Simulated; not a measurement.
# Ti vacancy (V_Ti) in TiB2 (P6/mmm)

Computed with PBE, PAW (plane waves to 420 eV). Set-up: 144-site cell; 4×4×4 Γ-centred k-points; start: the Ti site; no Hubbard U; energies good to tenths of an eV; the relaxation kept the symmetry of the starting site.

Neighbours after relaxation, in Å: of the emptied site: B 2.35, B 2.35, B 2.35, B 2.35, B 2.35, B 2.35, B 2.35, B 2.35 (the shell may go on).

Formation energies E_f are those of the neutral cell. Chemical conditions: B-rich (Δμ(Ti) = -3.20 eV; only phases computed here count, gases as isolated molecules at 0 K); Ti-rich (Δμ(Ti) = -0.20 eV, bounded by Ti3B4 (Immm); only phases computed here count, gases as isolated molecules at 0 K). Reference phases: Ti: hcp Ti.

| charge | moment (μB) | point group | largest move off a lattice site (Å) | E_f, B-rich (eV) | E_f, Ti-rich (eV) |
|---|---|---|---|---|---|
| 0 | not spin-polarised | D6h | 0.03 | 2.07 | 5.07 |

Point groups are those of the whole cell at tolerances of 0.03 and 0.1 Å ("near" where only the looser one holds); none is given for unsettled states.

All states together cost very roughly 90 core-minutes.
